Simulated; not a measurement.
## Stackings of CaF2-ML on SnS2

Shifts are of the upper layer in fractions of its own cell; each row is held in its registry by symmetry or ends near it. The vacuum step is the top level less the bottom one. Sheets (SnS2 octahedral (1T); CaF2-ML a predicted or substrate-bound sheet, here free; layers strained to one cell).

Level of theory: PBE+D3(BJ) (plane waves to 420 eV, PAW). Spin–orbit coupling is left out. A dipole correction is on.

| registry and contact | space group | spacing (Å) | energy over the lowest (meV/Å²) | vacuum step (eV) | PBE gap (eV) |
|---|---|---|---|---|---|
| antiparallel, no shift; facing F atop S | P3m1 | 3.31 | 7.7 | -0.06 | 1.57 |
| antiparallel, shifted by (1/3,2/3); facing atoms over hollows or bridges | P3m1 | 2.55 | 0.1 | +0.24 | 1.65 |
| antiparallel, shifted by (2/3,1/3); facing atoms over hollows or bridges | P3m1 | 2.62 | 1.7 | +0.02 | 1.58 |
| parallel, no shift; facing atoms over hollows or bridges | P3m1 | 2.64 | 2.0 | +0.02 | 1.62 |
| parallel, shifted by (1/3,2/3); facing atoms over hollows or bridges | P3m1 | 2.55 | 0.0 | +0.24 | 1.61 |
| parallel, shifted by (2/3,1/3); facing F atop S | P3m1 | 3.31 | 7.6 | -0.06 | 1.57 |
